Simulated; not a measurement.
The starting structures come from a database of crystals and need not be the phases stable at ambient conditions.

By PBEsol, the system below comes out a metal.

Data:

```yaml
crystal:
  lattice:
    - [2.92230, 0.00000, 0.00000]
    - [-1.46115, 2.53079, 0.00000]
    - [0.00000, 0.00000, 4.70166]
  atoms:
    - { symbol: Ag, position: [0.33333, 0.66667, 0.25000] }
    - { symbol: Ag, position: [0.66667, 0.33333, 0.75000] }
```

Space group of this cell: P6_3/mmc, hcp (Mg type). The cell is taken as given; by PBEsol its mean pressure is -4.3 GPa.

All values below come from PBEsol (plane waves, PAW).

Varied: the period of the mesh across the current. Costs are rough processor-time ratios of whole runs on one shared host; the tightest setting serves as the reference and is not exact either. The current runs along the normal of (001).

| setting | rough cost against the tightest | ballistic conductance per area (both spins) (× 10¹⁵ S/m²) |
|---|---|---|
| 12×12 | about 1/7 | 0.88 |
| 18×18 | about 1/6 | 0.84 |
| 30×30 | about 1/4 | 0.84 |
| 48×48 | about 1/2 | 0.84 |
| 84×84 | 1 | 0.84 |

Which is the loosest setting from which on the ballistic conductance per area (both spins) stays within 0.084 × 10¹⁵ S/m² of the tightest one?

12×12; its cost against the tightest setting's is about 1/7. Every setting of the series meets this tolerance; the loosest misses by 0.038 × 10¹⁵ S/m².
